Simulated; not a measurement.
The slab is C(111) 1x1 surface, 12 top atoms, 3 bilayers, bottom bilayer H-capped and fixed, every top atom capped by H; cell 7.5 x 8.7 Å; about 5 Å thick over the host's atoms, 36 atoms held. Computed with PBE-D3(BJ) (plane waves to 420 eV, PAW). Sampling: 2x1x1 k points. Some slab states were started with spin and the others were run without it. Results hold for this slab, coverage and mesh. No zero-point or entropy terms are included. Each state was relaxed from one prepared geometry.

One SiH3 a cell is brought to C(111):H. Relaxed result near the molecule:

```
atom    x (Å)   y (Å)   z (Å)
------  -----  ------  ------
H(15)   1.259   2.176   7.817
H(30)   0.001   4.352   7.819
H(46)   2.516  -0.002   7.819
H(47)   3.772   2.175   7.816
H(62)   2.515   4.351   7.817
H(78)   5.029  -0.002   7.819
H(94)   5.029   4.352   7.818
Si(a0)  3.070   2.876  10.586
H(a1)   3.465   1.495  10.165
H(a2)   1.701   3.210  10.084
H(a3)   4.067   3.883  10.105
```

What is the adsorption energy against the free SiH3 and the slab before, and how much of it is dispersion?

-0.23 eV (negative: bound); the D3 term gives -0.24 eV of it, the free SiH3 being spin-polarised. Its closest contacts to the rest of the cell: H(a1)...H(47) 2.47 Å, H(a3)...H(94) 2.52 Å, H(a2)...H(15) 2.53 Å.
